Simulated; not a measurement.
**Na2Te: stress against strain**

Na2Te (antifluorite, Fm-3m, 31.705 Å³/atom and stress up to 0.01 GPa in the relaxed cell) under an equal strain ε in the (001) plane with the normal axis free, as in a coherent film. PBEsol in a plane-wave DFT program (PAW, default set), 420 eV, 8×8×8 Γ-centred mesh, Fermi-Dirac smearing 0.05 eV; ions are relaxed, or left where forces stay under 0.02 eV/Å, within the symmetry of each cell. Stress is positive for a compressed cell.

Here s stands for strain and y for stress xx.

```
strain (%)  stress xx (GPa)
----------  ---------------
-1.50                  0.58
-1.00                  0.38
-0.50                  0.19
0.00                   0.01
0.50                  -0.18
1.00                  -0.36
1.50                  -0.54
3.00                      ?
```

Taking a straight line for y over the 7 complete rows: Means: s 0, y 0.011. About the means, the sum of products is -2.6050 and the sum of squares of s is 7.0000; the slope is their ratio. Least squares gives y = 0.011 - 0.3721·s. Residuals (row less fit): 0.011, -0.003, -0.007, -0.001, -0.005, 0.001, 0.007; standard error 0.007 (degrees of freedom: 5). The slope gives the biaxial elastic modulus of this plane = 37.2 ± 0.3 GPa (± standard error of the fit, which holds the terms cut off).

Q: What does the fit predict for y at s = 3.00, and how far is the calculated value from it?

A: y = 0.011 - 0.3721 × 3.0 = -1.105 GPa. The calculation gives -1.06 GPa, 0.045 GPa above the prediction (2.7 % of the range of y in the table). The row lies outside the fitted rows, so this is an extrapolation. From the scatter of the fitted rows alone, a prediction at this place has a standard error of 0.011 GPa, so the miss is 4.1 times that.

A polynomial of degree 2 through the 12 other runs of the series gives -1.06 there, so most of the miss is curvature that the fit leaves out. The start is a measured cell from the literature; how it stands against other phases or cation orders wasn't checked. Spin-orbit coupling is left out, which can shift these values for the heavy elements here. Rows are the converged runs of the series near zero and its far end, less any whose ions stayed unrelaxed beside relaxed ones; series whose fitted rows scatter by over a few per cent of the range, as at a crossing or softening among them, aren't shown in this form. Most that stay on the fit to the last digits aren't either.
